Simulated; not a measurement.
# A computed series for Si3N4: response to strain

Start from a cubic polymorph of Si₃N₄ with four-coordinated Si (space group I-43d, No. 220; a = 6.455 Å), which is neither the usual α or β phase nor the high-pressure spinel. Axes: x, y, z lie along the cube axes.

Strains are applied to the cell and any free atomic positions relax.

Calculations: Kohn–Sham DFT with the PBEsol functional, run with PAW and 420 eV plane waves, spin-orbit coupling left out.

Candidates:
(a) uniaxial strain ε_yy = +2.11 %
(b) tensor shear ε_yz = +3.16 %
(c) isotropic strain +1.40 %

Base values:

- Band gap = 3.97 eV

Order them by band gap, highest first.

(a) uniaxial strain ε_yy = +2.11 % (3.88 eV), (c) isotropic strain +1.40 % (3.81 eV), (b) tensor shear ε_yz = +3.16 % (3.56 eV)

Gaps are Kohn–Sham eigenvalue differences; semilocal functionals usually give less than the measured gap. No phonon test of stability was made.
